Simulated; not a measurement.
## ZnTe: response to strain

The reference is ZnTe in the zinc blende structure (space group F-43m, No. 216; a = 6.179 Å). Axes: x, y, z lie along the cube axes.

Strains are applied to the cell and any free atomic positions relax; under biaxial strain the out-of-plane vector relaxes too.

All numbers come from plane-wave PAW DFT at the PBE level (unnamed code 420 eV), no spin-orbit coupling.

Notes on the quantities. pressure: mean of the normal stresses, compression positive.

| variant | electron mass | volume per atom | space group | pressure |
|---|---|---|---|---|
| base | 0.077 mₑ (at Γ) | 29.49 Å³ | F-43m (No. 216) | 0.00 GPa |
| biaxial strain −0.34 %, plane normal [001], relaxed out of plane | 0.078 mₑ (at Γ) | 29.39 Å³ | I-4m2 (No. 119) | 0.15 GPa |
| biaxial strain −1.76 %, plane normal [110], relaxed out of plane | – | ? | Imm2 (No. 44) | 1.05 GPa |
| biaxial strain −0.67 %, plane normal [111], relaxed out of plane | 0.079 mₑ (at Γ) | 29.21 Å³ | R3m (No. 160) | 0.43 GPa |
| biaxial strain +1.35 %, plane normal [111], relaxed out of plane | 0.073 mₑ (at Γ) | 30.07 Å³ | R3m (No. 160) | -0.79 GPa |
| isotropic strain −1.97 % | 0.090 mₑ (at Γ) | 27.78 Å³ | F-43m (No. 216) | 2.97 GPa |
| uniaxial strain ε_yy = −5.43 % | 0.089 mₑ (at Γ) | 27.89 Å³ | I-4m2 (No. 119) | 2.71 GPa |
| uniaxial strain ε_yy = −5.35 % | 0.088 mₑ (at Γ) | 27.91 Å³ | I-4m2 (No. 119) | ? |
| uniaxial strain ε_yy = +1.59 % | 0.073 mₑ (at Γ) | 29.96 Å³ | I-4m2 (No. 119) | -0.66 GPa |
| uniaxial strain ε_zz = +4.85 % | 0.068 mₑ along z, 0.064 mₑ across (at Γ) | 30.92 Å³ | I-4m2 (No. 119) | -1.85 GPa |

### Question
Complete the table.

### Answer

- biaxial strain −1.76 %, plane normal [110], relaxed out of plane, volume per atom: 28.82 Å³
- uniaxial strain ε_yy = −5.35 %, pressure: 2.66 GPa

Spin-orbit coupling, missing from the scalar runs, can matter with Te. The levels and masses belong to the bands next to the band gap. Masses are band curvatures over ±0.01 Å⁻¹ around the edge. Stability against distortions was not tested.
